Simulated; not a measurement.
# Ni under a change: biaxial strain +2.50 %, plane normal [001], relaxed out of plane

Start from Ni in the fcc (Cu type) structure (space group Fm-3m, No. 225; a = 3.521 Å; ferromagnetic; relaxed with 0.1 eV smearing). Axes: x, y, z lie along the cube axes.

Perturbation: tensile biaxial strain of 2.50 % in the plane normal to [001], as in epitaxy on a mismatched substrate; the out-of-plane cell vector and the atoms relax.

All numbers come from PBE (plane waves to 420 eV, PAW, no spin-orbit coupling). k-mesh 32×32×32 (Γ-centred); smearing 0.1 eV (Fermi–Dirac).

The volume per atom goes up by 0.21 Å³ to 11.12 Å³ and the shortest interatomic distance drops by 0.0050 Å (2.489 Å → 2.485 Å). The energy rises by 9.4 meV/atom and the pressure (mean of the normal stresses, compression positive) goes from zero to -3.4 GPa. The band gap remains zero and the magnetic state is still ferromagnetic. The largest site moment is still 0.67 μB and the out-of-plane strain amounts to -2.97 %. The ratio −ε⊥/ε∥ comes out as 1.19.

Final structure (turned so that z lies along the plane normal):

```xyz
1
Lattice="2.5517 0.0000 0.0000 0.0000 2.5517 0.0000 1.2759 -1.2759 1.7080" Properties=species:S:1:pos:R:3 pbc="T T T"
Ni     0.0000     0.0000     0.0000
```

Cost of the whole job for the changed cell (relaxation, final SCF and bands): about 7 core-minutes (a rough figure).

Other magnetic orders, which the real material may have, were not ruled out. Whether these cells are dynamically stable was not tested.

The program is an electronic-structure code.
